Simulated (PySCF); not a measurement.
PySCF run on As (P-1, 2 atoms in the cell): self-consistent single point.

Method: PBE, Gaussian basis gth-dzvp-molopt-sr, GTH pseudopotentials gth-pbe, FFT density fitting with multigrid (PySCF).

The change in words: lattice scaled by 0.98. Reference geometry:
```
As
1.0
    1.87741     1.08392     3.70434
   -1.87741     1.08392     3.70434
    0.00000    -2.16785     3.70434
As
2
Direct
  0.21578   0.22546   0.22706
  0.78422   0.77454   0.77294
```

Reference input (self-consistent single point, DFT PBE, Gaussian basis gth-dzvp-molopt-sr, GTH pseudopotentials gth-pbe, FFT density fitting with multigrid): cell.basis = gth-dzvp-molopt-sr; cell.pseudo = gth-pbe; cell.ke_cutoff = 50 Ha; make_kpts mesh = 7 7 7; mf.xc = pbe,pbe; smearing.sigma = 0.00367493 Ha; smearing.method = fermi; cell.precision = 1e-06; solver class = KRKS; density fitting = multigrid_numint; mf.conv_tol = 1e-07 Ha; mf.max_cycle = 60. This run's input differs from it in these lines:

```diff
@@ -4,5 +4,5 @@
 cell = gto.M(
-    a=np.array([[1.87741, 1.083923, 3.704337],
-              [-1.87741, 1.083923, 3.704337],
-              [0, -2.167846, 3.704337]]),
+    a=np.array([[1.839862, 1.062245, 3.63025],
+              [-1.839862, 1.062245, 3.63025],
+              [0, -2.124489, 3.63025]]),
     atom='''
```

Log, with long lists cut:

```
init E= -12.5993078403251
    sigma = 0.00367493  Optimized mu = 0.298960907762  entropy = 0.0545494098202
nelec by numeric integration = 9.999999999998787
    Total E(T) = -12.6155162063276  Free energy = -12.6157166715903  E0 = -12.6156164389589
cycle= 1 E= -12.6155162063276  delta_E= -0.0162  |g|= 0.758  |ddm|= 43.7
    sigma = 0.00367493  Optimized mu = 0.295006417726  entropy = 0.0559978602093
nelec by numeric integration = 9.999999999998849
    Total E(T) = -12.6168259577539  Free energy = -12.6170317459704  E0 = -12.6169288518621
cycle= 2 E= -12.6168259577539  delta_E= -0.00131  |g|= 0.115  |ddm|= 2.68
   [... lines left out ...]
cycle= 5 E= -12.6168561600334  delta_E= -3.69e-06  |g|= 0.00146  |ddm|= 0.181
    sigma = 0.00367493  Optimized mu = 0.293246424652  entropy = 0.0562373126178
nelec by numeric integration = 9.999999999998886
    Total E(T) = -12.6168561953734  Free energy = -12.6170628635607  E0 = -12.6169595294671
cycle= 6 E= -12.6168561953734  delta_E= -3.53e-08  |g|= 7.44e-05  |ddm|= 0.00815
    sigma = 0.00367493  Optimized mu = 0.293246341496  entropy = 0.0562370280211
nelec by numeric integration = 9.999999999998886
    Total E(T) = -12.6168561964258  Free energy = -12.6170628635672  E0 = -12.6169595299965
Extra cycle  E= -12.6168561964258  delta_E= -1.05e-09  |g|= 5.6e-05  |ddm|= 0.000508
converged SCF energy = -12.6168561964258
electrons per cell = 10.000000
highest filled level = 0.286475 Ha, lowest empty level = 0.298528 Ha
```

The run converged in 6 iterations. Against the reference run the free energy rises by 48.3 meV/atom.

The starting cell comes from a database of computed structures (which also holds hypothetical and non-ambient phases and stackings), without a prior relaxation at this level. Its atoms were displaced at random from the sites of space group no. 166. For this run, on top of that: lattice scaled by 0.98. Values carry the incompleteness of an atom-centred basis.

Cost on one core of a shared machine: roughly 150 s.
